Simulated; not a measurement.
**What biaxial strain +2.00 %, plane normal [001], relaxed out of plane does to InAs**

Start from InAs in the zinc blende structure (space group F-43m, No. 216; a = 6.186 Å). Axes: x, y, z lie along the cube axes.

Modification: tensile biaxial strain of 2.00 % in the plane normal to [001], as in epitaxy on a mismatched substrate; the out-of-plane cell vector and the atoms relax.

All numbers come from DFT with PBE, PAW potentials and a 420 eV plane-wave cutoff, scalar-relativistic without spin-orbit coupling. Γ-centred 9×9×9 mesh, Fermi–Dirac width 0.05 eV.

The volume per atom grows by 0.54 Å³ to 30.13 Å³ and the space group goes from F-43m (No. 216) to I-4m2 (No. 119). The shortest interatomic distance goes up by 0.017 Å to 2.696 Å and the energy increases by 4.8 meV/atom. The pressure (mean of the normal stresses, compression positive) goes from zero to -0.9 GPa and the band gap changes from zero to 0.05 eV (uncertain: the edges found look like a band crossing or inverted bands; the changed cell). The out-of-plane strain comes out as -2.14 % (rough).

Final structure (turned so that z lies along the plane normal):

```xyz
2
Lattice="4.4619 0.0000 0.0000 0.0000 4.4619 0.0000 2.2309 -2.2309 3.0270" Properties=species:S:1:pos:R:3 pbc="T T T"
In     0.0000     0.0000     0.0000
As     4.4619     2.2309     1.5135
```

Without a gap, meshes like the base's 9×9×9 leave anisotropic stresses uncertain by several tenths of a GPa, and small strain energies with them. No phonon test of stability was made. The final runs are not spin-polarised. The zero or small gap of InAs can change with the level of theory.
